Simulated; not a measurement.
## (AlSb)4/(InAs)6 zinc blende (001) superlattice on GaSb

A (001) superlattice of 4 double layers of AlSb and 6 of InAs (both in the zinc blende type), in-plane lattice that of GaSb; the cell holds Al4Sb4In6As6; its two interfaces are unlike, and offsets are their mean.

All values below come from PBE (plane waves to 420 eV, PAW). Scalar-relativistic, without spin–orbit coupling; with elements this heavy it can move edges by tenths of an eV. Its k-point mesh 7×7×1, Fermi–Dirac width 0.01 eV.

- period: 30.88 Å
- in-plane lattice vector: 4.400 Å
- strain of bulk InAs held on this lattice, in plane and along the normal: +0.57 %, then -0.71 %
- PBE gap of the superlattice over the mesh and listed points off it: under 0.05 eV, a closing that PBE's small gaps can cause

```xyz
20
Lattice="4.3996 0.0000 0.0000 0.0000 4.3996 0.0000 0.0000 0.0000 30.8802" Properties=species:S:1:pos:R:3 pbc="T T T"
Al     0.0000     0.0000    -0.1388
Sb     2.1998     0.0000     1.4115
Al     2.1998     2.1998     2.9651
Sb     0.0000     2.1998     4.5229
Al     0.0000     0.0000     6.0792
Sb     2.1998     0.0000     7.6353
Al     2.1998     2.1998     9.1981
Sb     0.0000     2.1998    10.7326
In     0.0000     0.0000    12.5145
As     2.1998     0.0000    14.0478
In     2.1998     2.1998    15.5944
As     0.0000     2.1998    17.1275
In     0.0000     0.0000    18.6695
As     2.1998     0.0000    20.2040
In     2.1998     2.1998    21.7432
As     0.0000     2.1998    23.2778
In     0.0000     0.0000    24.8145
As     2.1998     0.0000    26.3499
In     2.1998     2.1998    27.8842
As     0.0000     2.1998    29.4399
```
